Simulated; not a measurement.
Take ZnS in the zinc blende structure (space group F-43m, No. 216; a = 5.357 Å) as the base. Axes: x, y, z lie along the cube axes.

All numbers come from an electronic-structure code, PBEsol, PAW, cutoff 420 eV, scalar-relativistic without spin-orbit coupling.

Strains are applied to the cell and any free atomic positions relax.

One change was made to it. Results:

```json
[
 {"quantity": "valence-band top at Γ (three highest levels, from the VBM)", "base": "0.00, 0.00, 0.00 eV", "after": "0.00, -0.05, -0.09 eV"},
 {"quantity": "energy relative to the base (free energy F)", "base": "0 meV/atom", "after": "+0.9 meV/atom"},
 {"quantity": "band gap", "base": "2.09 eV", "after": "2.03 eV"}
]
```

Question: Name the change that was made.
(A) tensor shear ε_xy = +1.71 %
(B) tensor shear ε_xy = +1.43 %
(C) tensor shear ε_xy = +2.00 %
(D) tensor shear ε_xy = +0.86 %

Answer: D, tensor shear ε_xy = +0.86 %. For comparison, the band gap in the other runs: tensor shear ε_xy = +2.00 % gives 1.95 eV; tensor shear ε_xy = +1.71 % gives 1.97 eV; tensor shear ε_xy = +1.43 % gives 1.99 eV.

No phonon test of stability was made.
